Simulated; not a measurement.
Base system: AlAs in the zinc blende structure (space group F-43m, No. 216; a = 5.675 Å). Axes: x, y, z lie along the cube axes.

Modification: tensile biaxial strain of 3.74 % in the plane normal to [001], as in epitaxy on a mismatched substrate; the out-of-plane cell vector and the atoms relax.

Levels (PAW): PBEsol (420 eV, no spin-orbit coupling); r2SCAN (500 eV, no spin-orbit coupling); HSE06 (420 eV, no spin-orbit coupling).

One geometry, relaxed with PBEsol, under each level:

```csv
level,band gap,lowest conduction level above the VBM at special points,electron mass,hole mass,pressure
PBEsol,0.97 eV,M 0.97 eV; X 1.31 eV; Γ 1.39 eV; S 1.48 eV,"1.2 mₑ along k, 0.27 mₑ across (at M)","0.093 mₑ out of plane, 0.45 mₑ in plane (at Γ)",-2.37 GPa
r2SCAN,1.40 eV,M 1.40 eV; X 1.77 eV; Γ 2.09 eV; S 1.92 eV,"1.2 mₑ along k, 0.27 mₑ across (at M)","0.13 mₑ out of plane, 0.45 mₑ in plane (at Γ)",-2.37 GPa
HSE06,1.68 eV,M 1.68 eV; X 2.04 eV; Γ 2.32 eV,–,–,–
```

Single points use the geometry relaxed with PBEsol. Their cutoffs differ, which shifts pressures a little. HSE06 gaps are upper bounds (no full band path). Masses are band curvatures over ±0.01 Å⁻¹ around the edge. Along k means along the line from Γ to the band edge. Stability against distortions was not tested. k-point labels follow each cell's own Brillouin zone.
